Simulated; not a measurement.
# KBr under a change: biaxial strain +1.25 %, plane normal [111], relaxed out of plane

Start from KBr in the rock salt structure (space group Fm-3m, No. 225; a = 6.5491 Å). Axes: x, y, z lie along the cube axes.

It is then changed as follows: biaxial strain +1.25 %, plane normal [111], relaxed out of plane (Cartesian); in-plane vectors clamped, the third vector and the atoms free.

Computed with PBEsol (PAW; 420 eV plane waves; no SOC). Settings: 9×9×9 k-points, 0.05 eV Fermi–Dirac smearing.

The volume per atom rises by 0.40 Å³ (35.11 Å³ → 35.51 Å³) and the space group changes from Fm-3m (No. 225) to R-3m (No. 166). The energy grows by 0.7 meV/atom and the band gap shrinks by 0.07 eV to 4.27 eV. The gap character is still direct at Γ and the electron mass remains 0.37 mₑ (at Γ). The hole mass amounts to 0.61 mₑ out of plane, 2.6 mₑ in plane (at Γ) and the valence-band top at Γ (three highest levels, from the VBM) goes from 0.00, 0.00, 0.00 eV to 0.00, -0.06, -0.06 eV. The valley order (the lowest conduction-band minima on the path, energy above the VBM, named in the base's zone) changes from Γ 4.34 eV; X along ⟨100⟩ 5.72 eV to Γ 4.27 eV; X along [001] 5.70 eV and the out-of-plane strain is -1.34 %. The ratio −ε⊥/ε∥ is 1.07 and the mean in-plane stress (compression positive) amounts to -0.2 GPa.

Masses are band curvatures over ±0.01 Å⁻¹ around the edge. No phonon test of stability was made. k-point labels follow each cell's own Brillouin zone.
